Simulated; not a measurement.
The reference is CdS in the zinc blende structure (space group F-43m, No. 216; a = 5.8242 Å). Axes: x, y, z lie along the cube axes.

Level of theory: PBEsol (plane waves to 420 eV, PAW, scalar-relativistic without spin-orbit coupling).

Before the change:

```
Property                             Value
---------------------  -------------------
Gap character                  direct at Γ
Band gap                           1.01 eV
Valence-band top at Γ  0.00, 0.00, 0.00 eV
```

One thing is altered: a pure shear with ε_xy = ε_yx = 0.0114; the atoms relax in the strained cell.

### Question
What does the calculation give for the energy relative to the base after the change?

### Answer
The energy rises by 1.1 meV/atom.

### Question
Predict the new gap character.

### Answer
The gap character remains direct at Γ.

### Question
Predict the new band gap.

### Answer
The band gap shrinks by 0.05 eV (1.01 eV → 0.96 eV).

### Question
Predict the new valence-band top at Γ.

### Answer
The valence-band top at Γ (three highest levels, from the VBM) goes from 0.00, 0.00, 0.00 eV to 0.00, -0.05, -0.09 eV.

### Question
How does this affect the stress?

### Answer
The stress (xx, yy, zz, yz, xz, xy; compression positive) comes out as (-0.01, -0.01, -0.01, 0.00, 0.00, -0.60) GPa.

No phonon test of stability was made. Labels are those of the standard path for the cell's own space group.

The program is an electronic-structure code.
